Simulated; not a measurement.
Consider BN in the h-BN type structure (space group P6_3/mmc, No. 194; a = 2.506 Å, c = 6.616 Å; layered, stacked along the Cartesian z axis). Axes: x lies along a and z along c of the hexagonal cell.

(Cell as relaxed with PBE-D3(BJ).)

Levels (PAW, earlier PAW set): PBE-D3(BJ) (420 eV, scalar-relativistic without spin-orbit coupling); r2SCAN+rVV10 (500 eV, no SOC).

Each level relaxes its own structure.

```json
[
 {"base": "volume per atom", "PBE-D3(BJ)": "8.99 Å³", "r2SCAN+rVV10": "8.83 Å³"},
 {"base": "lattice parameter a", "PBE-D3(BJ)": "2.506 Å", "r2SCAN+rVV10": "2.500 Å"},
 {"base": "band gap", "PBE-D3(BJ)": "4.24 eV", "r2SCAN+rVV10": "4.74 eV"}
]
```

Now apply this change: uniaxial strain ε_yy = −3.68 %, all other strain components held at zero; the atoms relax in the strained cell.

```tsv
quantity	PBE-D3(BJ)	r2SCAN+rVV10
pressure (mean of the normal stresses, compression positive)	14.67 GPa	?
energy relative to the base (free energy F)	+35 meV/atom	?
shortest interatomic distance	1.407 Å	?
```

Predict the r2SCAN+rVV10 column.


- pressure (mean of the normal stresses, compression positive), r2SCAN+rVV10: 15.39 GPa
- energy relative to the base (free energy F), r2SCAN+rVV10: +37 meV/atom
- shortest interatomic distance, r2SCAN+rVV10: 1.403 Å

PBE-D3(BJ)'s pressure lies 0.72 GPa below r2SCAN+rVV10's; PBE-D3(BJ)'s energy relative to the base lies 1.3 meV/atom below r2SCAN+rVV10's; PBE-D3(BJ)'s shortest interatomic distance lies 0.004 Å above r2SCAN+rVV10's (0.3 %). Neither level is exact; r2SCAN+rVV10 is the comparison here, not a measurement.

Whether these cells are dynamically stable was not tested.
